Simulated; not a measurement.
Consider Si in the diamond structure (space group Fd-3m, No. 227).

```yaml
crystal:
  lattice:
    - [0.00000, 2.73494, 2.73494]
    - [2.73494, 0.00000, 2.73494]
    - [2.73494, 2.73494, 0.00000]
  atoms:
    - { symbol: Si, position: [0.50000, 0.50000, 0.50000] }
    - { symbol: Si, position: [0.75000, 0.75000, 0.75000] }
```

The other end (x = 1) is Sn in the diamond structure (space group Fd-3m, No. 227): 36.87 Å³/atom, gap zero.

Computed with DFT with PBE, PAW potentials and a 420 eV plane-wave cutoff, without spin-orbit coupling, earlier PAW set.

The change: a fraction x = 0.75 of the Si sites is given to Sn, ordered in a cell of 8 atoms (starting symmetry C2/m) and fully relaxed.

Starting cell:

```xyz
8
Lattice="0.0000 -3.1999 -3.1999 -3.1999 -3.1999 6.3997 -6.3997 3.1999 -3.1999" Properties=species:S:1:pos:R:3 pbc="T T T"
Si    -6.3997    -3.1999     0.0000
Sn    -3.1999    -3.1999     3.1999
Sn    -6.3997     0.0000    -3.1999
Sn    -3.1999     0.0000     0.0000
Si    -4.7998    -1.5999     1.5999
Sn    -7.9997    -1.5999    -1.5999
Sn    -4.7998     1.5999    -1.5999
Sn    -1.5999    -1.5999    -1.5999
```

Problem. How does this affect the deviation of the volume from the linear and mixing energy?

Solution. The deviation of the volume from the linear (Vegard-type) interpolation is -2.3 %; the mixing energy comes out as +0.13 eV/atom (to 0.01 eV only: unlike meshes or grids).

Each cell is one ordered arrangement of few atoms, which overstates ordering effects compared with a random alloy. Whether these cells are dynamically stable was not tested. All final runs are without spin polarisation.
